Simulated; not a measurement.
Start of a relaxation of (LiBr)13/(NaCl)1 rock salt (110) superlattice on NaCl:

```yaml
crystal:
  lattice:
    - [4.02854, 0.00000, 0.00000]
    - [0.00000, 5.69721, 0.00000]
    - [0.00000, 0.00000, 26.71593]
  atoms:
    - { symbol: Li, position: [0.00000, 0.00000, 0.00000] }
    - { symbol: Br, position: [0.00000, 0.50000, 0.00000] }
    - { symbol: Li, position: [0.50000, 0.50000, 0.07112] }
    - { symbol: Br, position: [0.50000, 0.00000, 0.07112] }
    - { symbol: Li, position: [0.00000, 0.00000, 0.14225] }
    - { symbol: Br, position: [0.00000, 0.50000, 0.14225] }
    - { symbol: Li, position: [0.50000, 0.50000, 0.21337] }
    - { symbol: Br, position: [0.50000, 0.00000, 0.21337] }
    - { symbol: Li, position: [0.00000, 0.00000, 0.28449] }
    - { symbol: Br, position: [0.00000, 0.50000, 0.28449] }
    - { symbol: Li, position: [0.50000, 0.50000, 0.35562] }
    - { symbol: Br, position: [0.50000, 0.00000, 0.35562] }
    - { symbol: Li, position: [0.00000, 0.00000, 0.42674] }
    - { symbol: Br, position: [0.00000, 0.50000, 0.42674] }
    - { symbol: Li, position: [0.50000, 0.50000, 0.49786] }
    - { symbol: Br, position: [0.50000, 0.00000, 0.49786] }
    - { symbol: Li, position: [0.00000, 0.00000, 0.56899] }
    - { symbol: Br, position: [0.00000, 0.50000, 0.56899] }
    - { symbol: Li, position: [0.50000, 0.50000, 0.64011] }
    - { symbol: Br, position: [0.50000, 0.00000, 0.64011] }
    - { symbol: Li, position: [0.00000, 0.00000, 0.71123] }
    - { symbol: Br, position: [0.00000, 0.50000, 0.71123] }
    - { symbol: Li, position: [0.50000, 0.50000, 0.78236] }
    - { symbol: Br, position: [0.50000, 0.00000, 0.78236] }
    - { symbol: Li, position: [0.00000, 0.00000, 0.85348] }
    - { symbol: Br, position: [0.00000, 0.50000, 0.85348] }
    - { symbol: Na, position: [0.50000, 0.50000, 0.92674] }
    - { symbol: Cl, position: [0.50000, 0.00000, 0.92674] }
```

All values below come from PBE (plane waves to 420 eV, PAW). No spin–orbit coupling. Its k-point mesh 6×4×1, Fermi–Dirac width 0.01 eV.

Held fixed: cell quantities a, b, angles; free forces relaxed under 0.02 eV/Å.

Q: What does it relax into, and how much energy is released?

A: The energy falls by 0.066 eV, and the end has space group Pmmm, which the start had and the run cannot lower.

```yaml
crystal:
  lattice:
    - [4.02854, 0.00000, 0.00000]
    - [0.00000, 5.69721, 0.00000]
    - [0.00000, 0.00000, 26.96338]
  atoms:
    - { symbol: Li, position: [0.00000, 0.00000, 0.99726] }
    - { symbol: Br, position: [0.00000, 0.50000, 0.00397] }
    - { symbol: Li, position: [0.50000, 0.50000, 0.07280] }
    - { symbol: Br, position: [0.50000, 0.00000, 0.06984] }
    - { symbol: Li, position: [0.00000, 0.00000, 0.14169] }
    - { symbol: Br, position: [0.00000, 0.50000, 0.14336] }
    - { symbol: Li, position: [0.50000, 0.50000, 0.21399] }
    - { symbol: Br, position: [0.50000, 0.00000, 0.21312] }
    - { symbol: Li, position: [0.00000, 0.00000, 0.28439] }
    - { symbol: Br, position: [0.00000, 0.50000, 0.28484] }
    - { symbol: Li, position: [0.50000, 0.50000, 0.35578] }
    - { symbol: Br, position: [0.50000, 0.00000, 0.35559] }
    - { symbol: Li, position: [0.00000, 0.00000, 0.42674] }
    - { symbol: Br, position: [0.00000, 0.50000, 0.42674] }
    - { symbol: Li, position: [0.50000, 0.50000, 0.49770] }
    - { symbol: Br, position: [0.50000, 0.00000, 0.49789] }
    - { symbol: Li, position: [0.00000, 0.00000, 0.56909] }
    - { symbol: Br, position: [0.00000, 0.50000, 0.56864] }
    - { symbol: Li, position: [0.50000, 0.50000, 0.63949] }
    - { symbol: Br, position: [0.50000, 0.00000, 0.64036] }
    - { symbol: Li, position: [0.00000, 0.00000, 0.71179] }
    - { symbol: Br, position: [0.00000, 0.50000, 0.71012] }
    - { symbol: Li, position: [0.50000, 0.50000, 0.78068] }
    - { symbol: Br, position: [0.50000, 0.00000, 0.78364] }
    - { symbol: Li, position: [0.00000, 0.00000, 0.85622] }
    - { symbol: Br, position: [0.00000, 0.50000, 0.84951] }
    - { symbol: Na, position: [0.50000, 0.50000, 0.92674] }
    - { symbol: Cl, position: [0.50000, 0.00000, 0.92674] }
```
